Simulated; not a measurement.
By hand: energy of one form of MgHClO over another

Consider the energy of one form of MgHClO over another. The value is E(A) − E(B), in meV per atom.

A: MgHClO (P2₁/m), 8 atoms in the cell; this is a structure built by hand that this text hasn't matched to a measured one.
```xyz
8
Lattice="0.0000 -3.3894 0.0000 -5.8651 0.0000 0.9303 1.0145 0.0000 -5.7647" Properties=species:S:1:pos:R:3 pbc="T T T"
Mg    -5.7259    -0.8473    -0.3355
Cl    -4.0079    -2.5420    -1.2315
O     -0.8568    -2.5420    -0.6647
H     -1.8206    -2.5420    -0.8237
Mg    -4.9898    -2.5420    -3.5686
O     -3.9938    -0.8473    -4.1697
H     -3.0300    -0.8473    -4.0107
Cl    -0.8427    -0.8473    -3.6029
```

B: MgHClO (P3m1), 4 atoms in the cell; this is a structure built by hand that this text hasn't matched to a measured one.
```yaml
crystal:
  lattice:
    - [3.36419, 0.00000, 0.00000]
    - [-1.68209, 2.91347, 0.00000]
    - [0.00000, 0.00000, 5.17401]
  atoms:
    - { symbol: Mg, position: [0.00000, 0.00000, 0.02337] }
    - { symbol: O, position: [0.33333, 0.66667, 0.17537] }
    - { symbol: H, position: [0.33333, 0.66667, 0.36422] }
    - { symbol: Cl, position: [0.66667, 0.33333, 0.70555] }
```

Method: PAW, neutral cells at 0 K with nuclei at rest, on structures from PBE+D3(BJ). The program runs with its default PAW set. Other levels take these structures. The lattices are those relaxed with PBE+D3(BJ), so at other levels the solids can be strained. A dispersion term (D3(BJ), or D4 for r2SCAN) was computed beside these levels and is taken off wherever the name lacks it.

Total energies of the cells in eV, at zero smearing width. They compare only within one column; the weights balance every element.

| cell | atoms | weight | r2SCAN |
|---|---|---|---|
| A: MgHClO (P2₁/m) | 8 | +1 | -7199.94281 |
| B: MgHClO (P3m1) | 4 | −2 | -3599.85243 |

r2SCAN: (-7199.94281) − 2 × (-3599.85243) = -0.238 eV; dividing by 8 atoms gives -30 meV/atom.

What follows from the r2SCAN value: Against the thermal energy at 300 K, k_BT = 25.9 meV, the difference of 29.7 meV per atom is 1.1 k_BT. To turn the order at 1000 K, where k_BT = 86.2 meV, the higher one would need 0.34 k_B per atom more entropy.
